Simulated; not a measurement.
Cell of monoclinic HfO2 (0 0 1) on alpha cristobalite (0 0 1), 2 Ga on Hf sites and one O taken out at each interface (film strained to the substrate, faces as cut), relaxed at this level with a, b, gamma of the cell held:

```
CELL_PARAMETERS angstrom
      5.08227    -0.00116    -0.09978
     -0.00187     5.08027    -0.17330
      0.60780    -1.13497    30.48854
ATOMIC_POSITIONS crystal
  Si 0.94735 0.36607 0.14383
  Si 0.54573 0.83011 0.02716
  Si 0.44637 0.33385 0.08395
  Si 0.96857 0.89485 0.20417
  O  0.87963 0.63091 0.17477
  O  0.18098 0.43325 0.10986
  O  0.54580 0.56417 0.05354
  O  0.67981 0.27065 0.11810
  O  0.83585 0.95442 0.02177
  O  0.04639 0.13005 0.17311
  O  0.22466 0.82547 0.23307
  O  0.37362 0.06356 0.05392
  Si 0.94707 0.48510 0.38479
  Si 0.46871 0.92354 0.26457
  Si 0.44794 0.45232 0.32491
  Si 0.04658 0.98879 0.44157
  O  0.87439 0.75519 0.41489
  O  0.18057 0.54864 0.35065
  O  0.54685 0.68736 0.29541
  O  0.68170 0.38598 0.35890
  O  0.72465 0.99379 0.23567
  O  0.04658 0.25449 0.41513
  O  0.33672 0.86455 0.44696
  O  0.37991 0.18670 0.29420
  Ga 0.50927 0.44705 0.55866
  Ga 0.55203 0.92134 0.49309
  Hf 0.01249 0.97477 0.56236
  Hf 0.05154 0.51825 0.63852
  O  0.21880 0.65190 0.57617
  O  0.81758 0.82322 0.61960
  O  0.70864 0.69452 0.53091
  O  0.76161 0.28107 0.59238
  O  0.24452 0.18524 0.61320
  O  0.34588 0.15052 0.52976
  O  0.89407 0.06222 0.48957
  Hf 0.48238 0.62869 0.72777
  Hf 0.55688 0.07402 0.65163
  Hf 0.98236 0.19071 0.74095
  Hf 0.05651 0.74531 0.81709
  O  0.22367 0.88504 0.75773
  O  0.82310 0.05676 0.80162
  O  0.72378 0.93429 0.71100
  O  0.32338 0.76255 0.66709
  O  0.77080 0.50857 0.77047
  O  0.27265 0.42638 0.78642
  O  0.27099 0.31081 0.69825
  O  0.77292 0.39288 0.68231
  Hf 0.51195 0.84456 0.90637
  Hf 0.55110 0.30100 0.83020
  Ga 0.00868 0.37228 0.91007
  Ga 0.05121 0.89783 0.97562
  O  0.20791 0.12472 0.93782
  O  0.71834 0.16738 0.89254
  O  0.31716 0.99605 0.84912
  O  0.84509 0.66871 0.93897
  O  0.39325 0.75709 0.97917
  O  0.26113 0.53837 0.87637
  O  0.74406 0.63396 0.85552
```

Level of theory: PBE (plane waves to 420 eV, PAW). Scalar-relativistic, without spin–orbit coupling; the runs are not spin-polarised. Its k-point mesh 5×5×1, Fermi–Dirac width 0.05 eV.

**Question.** Give the plane-averaged electrostatic potential energy of an electron along the normal (the smooth PAW potential), about its mean over the cell.

**Answer.** (z (Å), V (eV)): (0.000, 3.75); (0.282, 2.43); (0.564, 0.59); (0.705, 0.21); (0.986, 0.62); (1.268, 0.74); (1.550, 0.87); (1.832, 1.37); (1.973, 1.77); (2.255, 2.75); (2.537, 2.78); (2.818, 2.56); (3.100, 1.94); (3.241, 1.68); (3.523, 1.48); (3.805, 1.84); (4.087, 2.49); (4.368, 2.78); (4.650, 2.83); (4.791, 2.36); (5.073, 1.60); (5.355, 1.36); (5.637, 1.89); (5.919, 2.80); (6.059, 2.95); (6.341, 2.91); (6.623, 2.40); (6.905, 1.63); (7.187, 1.37); (7.328, 1.56); (7.610, 2.28); (7.891, 2.93); (8.173, 2.92); (8.455, 2.44); (8.596, 1.98); (8.878, 1.39); (9.160, 1.53); (9.441, 2.23); (9.723, 2.91); (9.864, 2.80); (10.146, 2.55); (10.428, 1.92); (10.710, 1.50); (10.992, 1.63); (11.132, 1.86); (11.414, 2.50); (11.696, 2.77); (11.978, 2.84); (12.260, 1.87); (12.542, 1.13); (12.683, 0.90); (12.964, 0.77); (13.246, 0.63); (13.528, 0.20); (13.810, 1.15); (13.951, 2.17); (14.233, 3.75); (14.514, 2.71); (14.796, 1.68); (15.078, 1.82); (15.219, 2.27); (15.501, 3.04); (15.783, 1.42); (16.065, -0.75); (16.346, -2.49); (16.487, -2.87); (16.769, -2.60); (17.051, -3.41); (17.333, -4.06); (17.615, -3.59); (17.756, -2.47); (18.037, 0.08); (18.319, 0.28); (18.601, -1.46); (18.883, -3.59); (19.165, -4.72); (19.306, -4.76); (19.588, -4.73); (19.869, -5.08); (20.151, -4.24); (20.433, -2.58); (20.574, -1.49); (20.856, -0.05); (21.138, -0.32); (21.419, -1.82); (21.701, -3.70); (21.842, -4.26); (22.124, -4.90); (22.406, -4.77); (22.688, -4.72); (22.970, -3.87); (23.110, -3.05); (23.392, -1.21); (23.674, 0.10); (23.956, -0.53); (24.238, -2.30); (24.379, -3.36); (24.661, -4.64); (24.942, -5.03); (25.224, -4.70); (25.506, -4.75); (25.647, -4.48); (25.929, -2.79); (26.211, -0.75); (26.492, 0.60); (26.774, -0.75); (27.056, -3.37); (27.197, -4.02); (27.479, -3.92); (27.761, -2.91); (28.043, -2.83); (28.324, -2.62); (28.465, -1.96); (28.747, 0.08); (29.029, 2.19); (29.311, 2.94); (29.593, 1.91); (29.734, 1.61); (30.015, 1.97); (30.297, 3.24)
